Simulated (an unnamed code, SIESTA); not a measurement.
# Code comparison for AlB2 (P1, 3 atoms in the cell)

Self-consistent single point, at a second geometry (atoms moved at random). First geometry:

```
CELL_PARAMETERS angstrom
      1.51599    -2.62577     0.00000
      1.51599     2.62577     0.00000
      0.00000     0.00000     3.28380
ATOMIC_POSITIONS crystal
  Al 0.00000 0.00000 0.00000
  B  0.33333 0.66667 0.50000
  B  0.66667 0.33333 0.50000
```

Second geometry:
```xyz
3
Lattice="1.5160 -2.6258 0.0000 1.5160 2.6258 0.0000 0.0000 0.0000 3.2838" Properties=species:S:1:pos:R:3 pbc="T T T"
Al    -0.0105    -0.0330    -0.0026
B      1.5175     0.8898     1.6301
B      1.5250    -0.8569     1.6563
```

Shared settings, as the unnamed code writes them: kpoints.mp_grid.grid = 16 16 13; scf.occupations.method = gaussian; scf.occupations.width = 0.136 eV. Potentials and cutoffs stand in the table.

```
code                                                                                                                      model  ΔF from the first geometry (meV/atom)  pressure (GPa)  largest force (eV/Å)       cutoff
------  -----------------------------------------------------------------------------------------------------------------------  -------------------------------------  --------------  --------------------  -----------
unnamed                                                                                                  PBE, default PAW files                                    2.3           -3.30                 0.257       420 eV
SIESTA  GGA PBE, numerical atomic orbitals DZP, PseudoDojo PBE standard norm-conserving potentials (rewritten from UPF to PSML)                                    2.4           -1.39                 0.269  grid 300 Ry
```

Size of the force on each atom (eV/Å): Sizes of forces hide their directions.

```json
[
 {"code": "unnamed code", "Al1": "0.177", "B2": "0.155", "B3": "0.257"},
 {"code": "SIESTA", "Al1": "0.190", "B2": "0.156", "B3": "0.269"}
]
```

The spread over the programs that give each value: ΔF from the first geometry within 0.1 meV/atom; pressure within 1.91 GPa; largest force within 0.012 eV/Å.

SIESTA uses small atom-centred bases, whose incompleteness enters pressures, forces and empty levels differently from a plane-wave cutoff. The unnamed code's pressure is given at a fixed set of plane waves, as the other plane-wave codes print theirs; with its correction for the finite basis it is -3.04 GPa (the shift of 0.26 GPa shows how far the cutoff is from converged).

The starting cell has typed, rounded lattice constants, without a prior relaxation at this level. Its lattice was rescaled by a random factor within 2.5 % of one. For this run, on top of that: atoms moved at random.

Keys are those of the unnamed code.
